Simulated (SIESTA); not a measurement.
**A self-consistent single point of AlB2 (P6/mmm, 3 atoms in the cell) with SIESTA**

Computed with GGA PBE, numerical atomic orbitals DZP, PseudoDojo PBE standard norm-conserving potentials (rewritten from UPF to PSML) (SIESTA 5.4.2).

This input was run:

```
# files in the folder: Al.psml B.psml (PseudoDojo PBE standard)
SystemName  AlB2
SystemLabel AlB2

NumberOfAtoms                3
NumberOfSpecies              2
%block ChemicalSpeciesLabel
  1 13 Al
  2 5 B
%endblock ChemicalSpeciesLabel
LatticeConstant              2.989306 Ang
%block LatticeVectors
     1.000000000    0.000000000    0.000000000
    -0.500000000    0.866025425    0.000000000
     0.000000000    0.000000000    1.090639767
%endblock LatticeVectors
AtomicCoordinatesFormat      ScaledCartesian
%block AtomicCoordinatesAndAtomicSpecies
     0.000000000    0.000000000    0.000000000  1
     0.500000500    0.288674853    0.545319884  2
    -0.000000500    0.577350572    0.545319884  2
%endblock AtomicCoordinatesAndAtomicSpecies

XC.functional                GGA
XC.authors                   PBE
PAO.BasisSize                DZP
PAO.EnergyShift              0.01 Ry
MeshCutoff                   350 Ry
%block kgrid.MonkhorstPack
   17   0   0  0.0
    0  17   0  0.0
    0   0  13  0.0
%endblock kgrid.MonkhorstPack
OccupationFunction           FD
ElectronicTemperature        580.23 K

MaxSCFIterations             150
SCF.Mixer.Method             Pulay
SCF.Mixer.Weight             0.2
SCF.Mixer.History            6
SCF.DM.Tolerance             1.0E-04
Diag.ParallelOverK           true
WriteForces                  true
```

The program printed (abridged):

```
reinit: Reading from file input.fdf

reinit: System Name: AlB2
reinit: System Label: AlB2

coor:   Atomic-coordinates input format  =     Cartesian coordinates
coor:                                          (in units of alat)

siesta: Atomic coordinates (Bohr) and species
siesta:      0.00000   0.00000   0.00000  1        1
siesta:      2.82449   1.63072   3.08050  2        2
siesta:     -0.00000   3.26144   3.08050  2        3

siesta: System type = bulk

initatomlists: Number of atoms, orbitals, and projectors:      3    39    34

siesta: ******************** Simulation parameters ****************************
redata: Spin configuration                          = none
redata: Time-Reversal Symmetry                      = T
redata: Number of Atomic Species                    =        2
redata: Mesh Cutoff                                 =   350.0000 Ry
redata: Net charge of the system                    =     0.0000 |e|
redata: Min. number of SCF Iter                     =        0
redata: Max. number of SCF Iter                     =      150
redata: SCF convergence failure will abort job
redata: SCF mix quantity                            = Hamiltonian
redata: Mix DM or H after convergence               =   F
redata: Recompute H after scf cycle                 =   F
redata: Mix DM in first SCF step                    =   T
redata: No kicks to SCF
redata: DM Mixing Weight for Kicks                  =     0.5000
redata: Require Harris convergence for SCF          =   F
redata: Harris energy tolerance for SCF             =     0.000100 eV
redata: Require DM convergence for SCF              =   T
redata: DM tolerance for SCF                        =     0.000100
redata: Require EDM convergence for SCF             =   F
redata: EDM tolerance for SCF                       =     0.001000 eV
redata: Require H convergence for SCF               =   T
redata: Hamiltonian tolerance for SCF               =     0.001000 eV
redata: Require (free) Energy convergence for SCF   =   F
redata: (free) Energy tolerance for SCF             =     0.000100 eV
redata: Using DFT-D3 dispersion                     =   F
redata: Using Saved Data (generic)                  =   F
redata: Method of Calculation                       = Diagonalization
redata: Electronic Temperature                      =   580.2300 K
redata: Number of TDED substeps                     =        3
redata: Dynamics option                             = Single-point calculation
redata: Save all siesta data in one NC              =   F
redata: ***********************************************************************

%block SCF.Mixers
  Pulay
%endblock SCF.Mixers

%block SCF.Mixer.Pulay
  # Mixing method
  method pulay
  variant stable

  # Mixing options
  weight 0.2000
  weight.linear 0.2000
  history 6
%endblock SCF.Mixer.Pulay

DM_history_depth set to one: no extrapolation allowed by default for geometry relaxation
Size of DM history Fstack: 1
Total number of electrons:     9.000000
Total ionic charge:     9.000000

* ProcessorY, Blocksize:    1  40

* Orbital distribution balance (max,min):    39    39

 Kpoints in:         1989 . Kpoints trimmed:         1879

siesta: k-grid: Number of k-points = 1879
siesta: k-points from Monkhorst-Pack grid
siesta: k-cutoff (effective) =    21.192 Ang
siesta: k-point supercell and displacements
siesta: k-grid:    17     0     0      0.000
siesta: k-grid:     0    17     0      0.000
siesta: k-grid:     0     0    13      0.000

diag: Algorithm                                     = D&C
diag: Parallel over k                               =   F
diag: Use parallel 2D distribution                  =   F
diag: Parallel block-size                           = 40
diag: Parallel distribution                         =     1 x     1
diag: Used triangular part                          = Lower
diag: Absolute tolerance                            =  0.100E-15
diag: Orthogonalization factor                      =  0.100E-05
diag: Memory factor                                 =  1.0000

superc: Internal auxiliary supercell:     7 x     7 x     5  =     245
superc: Number of atoms, orbitals, and projectors:    735   9555   8330

                        Single-point calculation

superc: Internal auxiliary supercell:     7 x     7 x     5  =     245
superc: Number of atoms, orbitals, and projectors:    735   9555   8330

outcell: Unit cell vectors (Ang):
        2.989306    0.000000    0.000000
       -1.494653    2.588815    0.000000
        0.000000    0.000000    3.260256

outcell: Cell vector modules (Ang)   :    2.989306    2.989306    3.260256
outcell: Cell angles (23,13,12) (deg):     90.0000     90.0000    120.0000
outcell: Cell volume (Ang**3)        :     25.2303
new_DM -- step:     1
Initializing Density Matrix...

Attempting to read DM from file... Failed...
DM filled with atomic data:

InitMesh: MESH = 30 x 30 x 40 = 36000
InitMesh: Mesh cutoff (required, used) =   350.000   371.144 Ry

stepf: Fermi-Dirac step function

        iscf     Eharris(eV)        E_KS(eV)     FreeEng(eV)     dDmax    Ef(eV) dHmax(eV)
   scf:    1     -206.504466     -221.946654     -221.949602  1.872485 -5.369463  2.896863
   scf:    2     -223.035944     -222.523627     -222.526416  0.035157 -5.289340  1.765431
   scf:    3     -223.071416     -222.883545     -222.886822  0.049305 -5.277596  0.075862
   scf:    4     -222.884306     -222.884004     -222.887314  0.006566 -5.277244  0.043060
   scf:    5     -222.884562     -222.884343     -222.887712  0.003551 -5.275465  0.007420
   scf:    6     -222.884359     -222.884352     -222.887720  0.001285 -5.278553  0.002062
   scf:    7     -222.884347     -222.884350     -222.887720  0.000120 -5.278418  0.001331
   scf:    8     -222.884352     -222.884351     -222.887720  0.000050 -5.278489  0.000005

SCF Convergence by DM+H criterion
max |DM_out - DM_in|         :     0.0000495775
max |H_out - H_in|      (eV) :     0.0000050991
SCF cycle converged after 8 iterations

Using DM_out to compute the final energy and forces

siesta: E_KS(eV) =             -222.8844

siesta: E_KS - E_eggbox =      -222.8844

siesta: Atomic forces (eV/Ang):
     1    0.000000    0.000000    0.000000
     2   -0.000050    0.000029    0.000000
     3    0.000050   -0.000029    0.000000
   Tot   -0.000000   -0.000000    0.000000
   Max    0.000050
   Res    0.000027    sqrt( Sum f_i^2 / 3N )
   Max    0.000050    constrained

Stress tensor Voigt[x,y,z,yz,xz,xy] (kbar):      -74.08      -74.09      -16.32        0.00        0.00       -0.00
(Free)E + p*V (eV/cell)     -222.0242
Target enthalpy (eV/cell)     -222.8877

siesta: Program's energy decomposition (eV):
siesta: Ebs     =      -110.459808
siesta: Eions   =       456.495772
siesta: Ena     =       180.615636
siesta: Ekin    =       139.360972
siesta: Enl     =        11.826002
siesta: Eso     =         0.000000
siesta: Edftu   =         0.000000
siesta: DEna    =         0.141518
siesta: DUscf   =         0.807880
siesta: DUext   =         0.000000
siesta: Ex      =       -86.486741
siesta: Ec      =       -12.653846
siesta: Exc     =       -99.140587
siesta: Eharris =      -222.884352
siesta: Etot    =      -222.884351
siesta: FreeEng =      -222.887720

siesta: Stress tensor (static) (eV/Ang**3):
siesta:    -0.046240   -0.000003   -0.000000
siesta:    -0.000003   -0.046243    0.000000
siesta:     0.000000    0.000000   -0.010188

siesta: Cell volume =         25.230339 Ang**3

siesta: Pressure (static):
siesta:                Solid            Molecule  Units
siesta:           0.00037274          0.00037276  Ry/Bohr**3
siesta:           0.03422375          0.03422506  eV/Ang**3
siesta:          54.83249551         54.83459722  kBar
```

The run converged in 8 iterations.

The starting cell comes from a database of computed structures (which also holds hypothetical and non-ambient phases and stackings), without a prior relaxation at this level. Its lattice was rescaled by a random factor within 2.5 % of one. Values carry the incompleteness of an atom-centred basis. With a pressure of about 5 GPa the cell is away from its equilibrium volume at this level.

Cost on one core of a shared machine: roughly 2 min.
